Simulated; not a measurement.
The reference is PbSe in the rock salt structure (space group Fm-3m, No. 225).

```
CELL_PARAMETERS angstrom
      0.00000     3.10889     3.10889
      3.10889     0.00000     3.10889
      3.10889     3.10889     0.00000
ATOMIC_POSITIONS crystal
  Pb 0.00000 0.00000 0.00000
  Se 0.50000 0.50000 0.50000
```

Cartesian axes are those of the cell as printed.

Calculations: unnamed code, PBE, PAW, cutoff 420 eV, without spin-orbit coupling.

Strains are applied to the cell and any free atomic positions relax.

One change was made to it. Results:

```tsv
quantity	base	after
band gap	0.43 eV	0.47 eV
pressure (mean of the normal stresses, compression positive)	-0.01 GPa	-0.65 GPa
```

### Question
Name the change that was made.
A) uniaxial strain ε_zz = −2.00 %
B) uniaxial strain ε_zz = −3.00 %
C) uniaxial strain ε_zz = +1.50 %
D) uniaxial strain ε_zz = +2.50 %

### Answer
C, uniaxial strain ε_zz = +1.50 %. For comparison, the pressure in the other runs: uniaxial strain ε_zz = −3.00 % gives 1.65 GPa; uniaxial strain ε_zz = −2.00 % gives 1.03 GPa; uniaxial strain ε_zz = +2.50 % gives -1.02 GPa.

With Pb present, leaving out spin-orbit coupling can change the band edges. No phonon test of stability was made.
